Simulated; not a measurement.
Base system: GeSe in the wurtzite structure (space group P6_3mc, No. 186; a = 4.790 Å, c = 5.862 Å; a hypothetical phase, not in the database extracts checked). Axes: x lies along a and z along c of the hexagonal cell.

(Cell as relaxed with PBE. The relaxation flattened it far from ideal wurtzite: the Ge–Se layers are nearly planar, close to the five-coordinate hexagonal MgO type.)

Levels (PAW, earlier PAW set): PBE (420 eV, scalar-relativistic without spin-orbit coupling); PBEsol (420 eV, no spin-orbit coupling).

Each level relaxes its own structure.

```tsv
base	PBE	PBEsol
volume per atom	29.12 Å³	27.31 Å³
lattice parameter a	9.052 bohr	8.901 bohr
band gap	0.92 eV	0.54 eV
```

Perturbation: the cell is stretched by 1.34 % along x with no lateral relaxation, atoms relaxed at fixed cell.

```csv
quantity,PBE,PBEsol
shift of the gap caused by the change,+0.03 eV,+0.06 eV
smallest direct gap,1.33 eV,0.96 eV
band gap,0.96 eV,0.60 eV
"stress (xx, yy, zz, yz, xz, xy; compression positive)","(-0.64, -0.73, -0.12, 0.00, 0.00, 0.00) GPa","(-0.78, -0.88, -0.07, 0.00, 0.00, 0.00) GPa"
```

PBE's shift of the gap caused by the change lies 0.023 eV below PBEsol's; PBE's smallest direct gap lies 0.377 eV above PBEsol's; PBE's band gap lies 0.36 eV above PBEsol's. Neither level is exact; PBEsol is the comparison here, not a measurement. The band edges were found on high-symmetry lines. The strain splits valleys that are equivalent in the hexagonal cell, and some of them lie off these lines, so the stretched cell's true gap may be smaller and the sign of its small shift is not settled.

The cells carry an imposed strain or load. At both levels the stretched cell pulls harder along y than along x, so it would lower its energy by growing further along x and shrinking along y: the hexagonal cell is held by its symmetry and is unstable to this in-plane distortion. Phonons were not computed.
